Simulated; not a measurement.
Terminations of the (10-1) face of monoclinic HfO2 against the chemical potential of O. Δμ(O) runs from -5.19 eV (Hf-rich) to 0 (O-rich), a span set by the bulk's formation energy; reservoirs: hcp Hf, ½ O2(g). Values are surface energies in J/m², without vibrational terms. Labels give the top and bottom planes; other terminations than these are not in the comparison.

The numbers are results of PBE (plane waves to 420 eV, PAW), not measurements.

Terminations: O / O (stoichiometric); Hf + O / Hf + O (excess 1 Hf); O / O (excess 2 O).

Task: Which termination is lowest at each limit, and at what surface energy?

Result: Hf-rich: O / O (stoichiometric), 1.32 J/m²; O-rich: O / O (stoichiometric), 1.32 J/m².
